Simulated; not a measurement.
We consider PbI2 (R-3m, No. 166), described by LDA (PAW).

Run with plane-wave cutoff 520 eV, 10×10×10 k mesh, Fermi–Dirac smearing 0.01 eV, scalar-relativistic PAW data made under PBE.

Cell (relaxed at this level):

```
CELL_PARAMETERS angstrom
      2.23260     1.28899     6.86829
     -2.23260     1.28899     6.86829
      0.00000    -2.57798     6.86829
ATOMIC_POSITIONS crystal
  Pb 0.00000 0.00000 0.00000
  I  0.24286 0.24286 0.24286
  I  0.75714 0.75714 0.75714
```

Question: Estimate the band gap and direct gap at Γ that the calculation returns.

Answer: 
band gap: 1.94 eV
direct gap at Γ: 3.22 eV

Note: the volume lies 6 % below that of the published cell.

Spin–orbit coupling is not included; with these elements it can move the gap by several tenths of an eV or more.

Computing time: around 30 core-seconds (rough).

The program is a first-principles code.
